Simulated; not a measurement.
Base system: WTe2 (space group Fm-3m, No. 225; a = 6.569 Å; a hypothetical phase, not in the database extracts checked).

It is then changed as follows: a hydrostatic pressure of 4.5 GPa.

Levels (PAW): PBEsol (420 eV, no spin-orbit coupling); PBEsol+SOC (420 eV, noncollinear with spin-orbit coupling).

The geometry is relaxed with PBEsol.

```
Quantity          Result
---------------  -------
PBEsol pressure  4.5 GPa
```

### Question
How does going to PBEsol+SOC change the pressure?

### Answer
The pressure rises by 0.2 GPa (4.5 GPa → 4.7 GPa).

Single points use the geometry relaxed with PBEsol. The spin-orbit shifts are approximate. Load acts through the strain it causes; cell and atoms are relaxed under it. No phonon test of stability was made. The runs without spin-orbit coupling are not spin-polarised. WTe2 has a high density of states at the Fermi level and may be magnetic at this level.
